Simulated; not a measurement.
A periodic model of liquid or glassy (it is in mid-quench) Zn₁₂Sb₁₂Se₃₆: The frame is taken from the quench, at a set temperature of 942 K (mean kinetic temperature of the ramp that ends there 1033 K), run with the CHGNet potential and a short-range wall. The volume is set by the preparation, not predicted. It is a model cell: composition and starting density were chosen by hand, and all elements were melted together. Levels lie close to the Fermi energy in this frame, and no moments were tried. The stretch lasted under a few ps.

```
ZnSbSe3
1.0
   11.97230     0.00000     0.00000
    0.00000    11.97230     0.00000
    0.00000     0.00000    11.97230
Zn Sb Se
12 12 36
Direct
  0.31258   0.06017   0.09010
  0.60190   0.21132   0.53704
  0.10023   0.88388   0.02763
  0.68894   0.58795   0.25400
  0.86415   0.20517   0.74399
  0.11906   0.63475   0.38182
  0.74904   0.88498   0.67379
  0.30576   0.40129   0.16893
  0.11668   0.18415   0.09486
  0.56040   0.54813   0.83157
  0.79818   0.62187   0.84088
  0.77728   0.43979   0.14049
  0.34779   0.85214   0.44104
  0.05676   0.03001   0.37041
  0.01551   0.45282   0.04479
  0.44567   0.81276   0.98850
  0.94559   0.64729   0.54034
  0.18539   0.53486   0.83143
  0.09370   0.36571   0.62039
  0.63802   0.44232   0.51849
  0.58316   0.12474   0.03278
  0.80307   0.93008   0.01130
  0.63791   0.09600   0.33402
  0.27120   0.00636   0.74047
  0.80363   0.82230   0.44047
  0.38482   0.25359   0.05194
  0.88976   0.81198   0.85256
  0.95043   0.03848   0.12776
  0.11971   0.13040   0.60250
  0.52563   0.98086   0.82203
  0.72025   0.25939   0.17086
  0.45017   0.17577   0.39972
  0.33473   0.45028   0.64382
  0.57407   0.90755   0.53357
  0.17332   0.20260   0.29464
  0.32258   0.74503   0.82551
  0.40839   0.57448   0.18179
  0.90350   0.50072   0.73811
  0.71265   0.10182   0.82492
  0.16067   0.05037   0.92850
  0.86228   0.48904   0.35151
  0.14334   0.61813   0.60257
  0.09484   0.88999   0.59899
  0.12885   0.49468   0.22248
  0.52150   0.42369   0.27261
  0.89994   0.00794   0.58563
  0.15409   0.33290   0.84205
  0.82158   0.37381   0.87888
  0.67956   0.62550   0.65721
  0.63703   0.65802   0.96503
  0.67632   0.76767   0.31623
  0.27477   0.85560   0.12021
  0.47871   0.13065   0.66153
  0.34928   0.37876   0.41493
  0.79761   0.28149   0.54809
  0.10698   0.82452   0.31690
  0.41754   0.67258   0.49867
  0.61287   0.92011   0.14042
  0.88235   0.60972   0.07330
  0.48893   0.35880   0.79657
```

Method: PBE-D3(BJ), scalar-relativistic without spin-orbit coupling, PAW (unnamed code default set, large-core Se) (plane waves to 420 eV). Sampling: one k-point at (1/4, 1/4, 1/4); Fermi-Dirac width 0.1 eV; no spin polarisation. One k-point is coarse where levels lie close to the Fermi energy, as here: forces can move by some tenths of an eV/Å on a denser mesh.

What static pressure (without the ions' kinetic part) does the frame have on this sampling and cutoff?

-1.17 GPa

Give the forces on the atoms.


| atom | Fx | Fy | Fz |
|---|---|---|---|
| Zn1 | -0.07 | 0.15 | -0.14 |
| Zn2 | 0.80 | 0.03 | 0.11 |
| Zn3 | -0.67 | 0.40 | 0.03 |
| Zn4 | 0.30 | -0.85 | 0.29 |
| Zn5 | -0.19 | 0.35 | -0.36 |
| Zn6 | 0.06 | -0.37 | -0.24 |
| Zn7 | 0.07 | 0.19 | -0.14 |
| Zn8 | -0.15 | -0.02 | 0.16 |
| Zn9 | -0.36 | 0.02 | 0.25 |
| Zn10 | -0.43 | -0.92 | -1.00 |
| Zn11 | -0.49 | 1.20 | 1.05 |
| Zn12 | 0.42 | 0.77 | -0.18 |
| Sb13 | 0.07 | 0.50 | 0.37 |
| Sb14 | -0.58 | 0.45 | 0.44 |
| Sb15 | 0.45 | -0.81 | -0.74 |
| Sb16 | 0.56 | -0.37 | -1.19 |
| Sb17 | -1.77 | 0.06 | -0.75 |
| Sb18 | 0.00 | 1.70 | -0.13 |
| Sb19 | 0.83 | -0.90 | 0.63 |
| Sb20 | 0.75 | 0.95 | 0.18 |
| Sb21 | 0.13 | 0.34 | -0.53 |
| Sb22 | -0.26 | 0.26 | -0.78 |
| Sb23 | 0.20 | -0.83 | -0.17 |
| Sb24 | -0.06 | -0.62 | -0.58 |
| Se25 | 1.36 | 0.52 | 0.95 |
| Se26 | -0.53 | -0.56 | 0.03 |
| Se27 | 0.62 | -0.17 | -1.01 |
| Se28 | 0.91 | -0.03 | 0.43 |
| Se29 | 0.38 | 1.07 | -0.02 |
| Se30 | -1.25 | -0.35 | 0.62 |
| Se31 | -0.18 | -1.26 | -0.01 |
| Se32 | -0.08 | -0.17 | -0.38 |
| Se33 | 0.26 | -0.31 | 0.64 |
| Se34 | 0.06 | 1.04 | 0.10 |
| Se35 | 0.04 | -0.56 | -0.72 |
| Se36 | -0.05 | 0.11 | -0.22 |
| Se37 | 0.76 | -0.31 | 0.25 |
| Se38 | 0.95 | -1.08 | -0.26 |
| Se39 | 0.65 | -0.50 | 0.85 |
| Se40 | -0.30 | 0.50 | -0.37 |
| Se41 | -0.64 | 0.37 | 0.63 |
| Se42 | 1.33 | -0.15 | 0.20 |
| Se43 | -0.18 | 0.09 | 0.28 |
| Se44 | 0.30 | 0.08 | 0.92 |
| Se45 | -0.01 | 1.33 | -0.25 |
| Se46 | 0.01 | -0.29 | 0.61 |
| Se47 | -0.28 | -2.03 | -0.41 |
| Se48 | 0.55 | -0.25 | -0.32 |
| Se49 | -0.86 | -0.29 | -0.37 |
| Se50 | -0.13 | 0.34 | 0.79 |
| Se51 | -1.62 | -0.34 | -1.05 |
| Se52 | 0.26 | 0.30 | 1.12 |
| Se53 | -0.41 | -0.61 | 0.59 |
| Se54 | 0.35 | 0.41 | 0.39 |
| Se55 | -0.35 | -0.27 | 0.21 |
| Se56 | 0.38 | -0.27 | -0.62 |
| Se57 | -0.15 | -0.50 | -0.14 |
| Se58 | -0.35 | 1.04 | 0.84 |
| Se59 | -0.79 | 0.40 | -0.02 |
| Se60 | -0.55 | 1.03 | -0.85 |
(forces in eV/Å)
